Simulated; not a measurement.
The reference is ZrSiO4 (space group I4_1/amd, No. 141; a = 6.6238 Å, c = 5.9886 Å).

The values are results of r2SCAN/PAW, scalar-relativistic without spin-orbit coupling, not measurements.

Before the change:

```
Property                               Result
-------------  ------------------------------
Gap character  indirect, Γ → P–N (33 % along)
Density                            4.63 g/cm³
Band gap                              5.25 eV
```

Perturbation: a negative pressure, −1 GPa.

Estimate the effect on the gap character, density and band gap.

The gap character is still indirect, Γ → P–N (33 % along); the density shrinks by 0.02 g/cm³, from 4.63 g/cm³ to 4.61 g/cm³; the band gap drops by 0.03 eV (5.25 eV → 5.22 eV).

Load acts through the strain it causes; cell and atoms are relaxed under it. Stability against distortions was not tested.
